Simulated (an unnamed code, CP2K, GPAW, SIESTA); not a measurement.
## KZnF3 (Pm-3m, 5 atoms in the cell) computed with different codes at matched settings

Band-structure calculation.

```
KZnF3
1.0
    3.99370     0.00000     0.00000
    0.00000     3.99370     0.00000
    0.00000     0.00000     3.99370
K Zn F
1 1 3
Direct
  0.00000   0.00000   0.00000
  0.50000   0.50000   0.50000
  0.50000   0.00000   0.50000
  0.00000   0.50000   0.50000
  0.50000   0.50000   0.00000
```

Shared settings, as the unnamed code writes them: kpoints.mp_grid.grid = 4 4 4; scf.occupations.method = fermi_dirac; scf.occupations.width = 0.0007 Ry. Potentials and cutoffs stand in the table.

```csv
code,model,gap along the path (eV),smallest direct gap (eV),cutoff
unnamed code,"PBE, default PAW files",3.97,6.05,default
SIESTA,"GGA PBE, numerical atomic orbitals TZP, PseudoDojo PBE standard norm-conserving potentials (rewritten from UPF to PSML)",4.35,6.09,grid 350 Ry
GPAW,"PBE, GPAW PAW datasets PBE (gpaw-data 1.0.1)",3.92,6.03,900 eV
CP2K,"PBE, GPW, DZVP-MOLOPT-SR-GTH basis, GTH-PBE potentials (GTH_POTENTIALS)",3.99,6.06,grid 600 Ry
```

The spread over the programs that give each value: gap along the path within 0.43 eV; smallest direct gap within 0.06 eV.

SIESTA and CP2K use small atom-centred bases, whose incompleteness enters pressures, forces and empty levels differently from a plane-wave cutoff.

In the gap along the path, SIESTA stands apart from the plane-wave programs.

The starting cell has typed, rounded lattice constants, without a prior relaxation at this level. Its lattice was rescaled by a random factor within 2.5 % of one.

Left out of this page: Quantum ESPRESSO and FLEUR (not drawn, or without a comparable value); ABINIT (failed or unconverged); Elk (unsound by tests on forces, stress, charge or solver warnings).

Keys are those of the unnamed code.
